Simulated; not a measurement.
```
CELL_PARAMETERS angstrom
     -6.19831     6.20494     6.20646
      6.20518    -6.21306     6.22144
      6.21321     6.22797    -6.21457
ATOMIC_POSITIONS crystal
  Sn 0.00536 0.23950 0.73430
  Ge 0.00856 0.50542 0.50320
  Ge 0.99556 0.73651 0.25507
  Sn 0.24780 0.99495 0.75786
  Sn 0.99507 0.00815 0.99726
  Ge 0.23535 0.25596 0.48444
  Ge 0.23905 0.49768 0.25937
  Ge 0.49382 0.75621 0.75726
  Ge 0.24743 0.74379 0.98629
  Sn 0.48908 0.98911 0.49046
  Sn 0.49972 0.26810 0.25672
  Sn 0.75191 0.50652 0.73537
  Sn 0.51342 0.50425 0.01391
  Ge 0.76380 0.74689 0.50000
  Sn 0.76483 0.99601 0.25018
  Sn 0.75362 0.25206 0.01784
  Sn 0.25016 0.50484 0.01401
  Ge 0.24695 0.73909 0.74752
  Sn 0.23214 0.00336 0.49168
  Ge 0.49825 0.24934 0.00408
  Ge 0.24102 0.26306 0.25335
  Sn 0.48772 0.50084 0.73997
  Sn 0.50340 0.73613 0.50345
  Ge 0.73681 0.98753 0.99089
  Sn 0.49455 0.99378 0.23359
  Sn 0.75099 0.24930 0.74989
  Ge 0.77009 0.51282 0.49587
  Sn 0.00929 0.75323 0.01245
  Ge 0.76779 0.74833 0.26447
  Ge 0.99057 0.98638 0.73877
  Ge 0.00645 0.26258 0.49153
  Ge 0.00945 0.50829 0.26896
```

The mixing enthalpy is taken against the end members in the diamond type, relaxed in the same cell and mesh.

Method: PBE (plane waves to 420 eV, PAW). Spin–orbit coupling is left out. Its k-point mesh 3×3×3, Fermi–Dirac width 0.01 eV.

**Question.** Give the composition and order of this alloy cell, and its volume, bond lengths, mixing enthalpy and gap.

**Answer.** A 32-atom cell of (Ge,Sn) started in the diamond structure, site fractions Ge 0.500, Sn 0.500, short-range order 0.00 among the nearest mixed sites of the first mixed sublattice (0 is random, a negative value favours unlike neighbours), space group P1 at the end.
- volume per atom = 29.98 Å³
- Ge–Sn bonds (within 1.22 times the sum of covalent radii) = 2.701 Å on average, from 2.655 to 2.775 (32)
- Sn–Sn bonds (within 1.22 times the sum of covalent radii) = 2.835 Å on average, from 2.804 to 2.867 (16)
- Ge–Ge bonds (within 1.22 times the sum of covalent radii) = 2.544 Å on average, from 2.509 to 2.573 (16)
- mixing enthalpy per site of the mixed sublattice = 45 meV
- departure of the mean lattice parameter from Vegard's line = under 0.15 %, inside the noise of the relaxations
- PBE gap over the mesh and listed points off it = closed or nearly so
